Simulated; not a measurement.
Consider the energy of one form of ZrO2 over another. The value is E(A) − E(B), in meV per atom.

A: ZrO2 (fluorite, Fm-3m), 3 atoms in the cell, k-point mesh 12×12×12 on the run's own vectors.
```
ZrO2
1.0
    0.00000     2.55795     2.55795
    2.55795     0.00000     2.55795
    2.55795     2.55795     0.00000
Zr O
1 2
Direct
  0.00000   0.00000   0.00000
  0.25000   0.25000   0.25000
  0.75000   0.75000   0.75000
```

B: ZrO2 (P4₂/nmc), 6 atoms in the cell, k-point mesh 10×10×8 on the run's own vectors.
```xyz
6
Lattice="3.6208 0.0000 0.0000 0.0000 3.6208 0.0000 0.0000 0.0000 5.2842" Properties=species:S:1:pos:R:3 pbc="T T T"
Zr     0.0000     0.0000     0.0000
Zr     1.8104     1.8104     2.6421
O      0.0000     1.8104     1.6248
O      0.0000     1.8104     4.2669
O      1.8104     0.0000     1.0173
O      1.8104     0.0000     3.6594
```

Plane-wave PAW calculations with the program, its PAW set soft_1, cutoff 420 eV, 500 eV for r2SCAN. The structures are at rest with PBE; other levels are single points on them. HSE06 runs on coarser k-point meshes, mended by the PBE difference between the two meshes. Neutral cells; Fermi-Dirac smearing of at most 0.05 eV in the solids, energies taken to zero width. The lattices are those relaxed with PBE, so at other levels the solids can be strained, which adds to the spread. A dispersion term (D3(BJ), or D4 for r2SCAN) was computed beside these levels and is taken off wherever the name lacks it. Space groups of crystals are read within 0.01 Å. No zero-point or thermal terms. The structures are the rest points that the relaxations reached, not proven lowest. The fluorite form is held by its symmetry: without thermal motion it is a saddle, which distorts into the tetragonal form (B).

Q: Give the value at the level r2SCAN.

A: 30 meV/atom for A less B, so ZrO2 (P4₂/nmc) (B) lies lower.

Q: How does the value move with the functional?

A: 
| Level | value (meV/atom) | less r2SCAN |
|---|---|---|
| HSE06 | 25 | -5 |

The levels shown span 5 meV/atom, from HSE06 (25) to r2SCAN (30).
